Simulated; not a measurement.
C on the (100) surface of silicon (2x1 dimers with OH on every atom; a constructed slab, bottom: dihydride, held), one in a cell of 60 Å², energies for each. Energies are against an atom of graphite, without zero-point or thermal terms; each row is named by its start (#2, #3: further inequivalent places of a kind). No converged result for: 3 more starts.

Calculation: PBE (plane waves to 420 eV, PAW).

Set-up: 49 atoms, 12.6 Å thick at the start with caps and adatoms under the adsorbate (thin: gaps and levels are the slab's own); mesh 3x3x1; 0.01 eV smearing; dipole correction on; 24 atoms held, the rest relaxed; each run with such symmetry as its start has; spin-polarised, no spin-orbit, no U, no dispersion correction.

A negative adsorption energy means that the adsorbate is more stable on the surface than in its reference. Starts that drift may end in the same place. The symmetry kept from the start can hold C at a saddle point, so the lowest row needn't be the most stable place: C inserted into an O-H or Si-O bond may lie far lower. Heights count from the host atoms within 0.3 Å of the top one. Moments of ungapped slabs depend on the mesh.

| starting site | E_ads (eV) | height (Å) | nearest host atom (Å) | bonded to | change of the vacuum step (eV) | lateral drift (Å) | moment (μB) |
|---|---|---|---|---|---|---|---|
| top H (the adsorbate ended below the top plane of the host) | 6.43 | -0.79 | O 1.48 | O | 0.12 | 2.3 | 2.0 |
| top H #2 | 6.63 | 0.46 | O 1.49 | O | 0.86 | 1.8 | 1.8 |
| top O | 6.63 | 0.47 | O 1.49 | O | 0.86 | 0.8 | 1.8 |
| hollow H-H-O-O over Si at depth 4.9 Å (the adsorbate is not bonded to the surface) | 7.38 | 1.17 | H 1.88 | none within bonding distance | 1.51 | 1.5 | 2.4 |
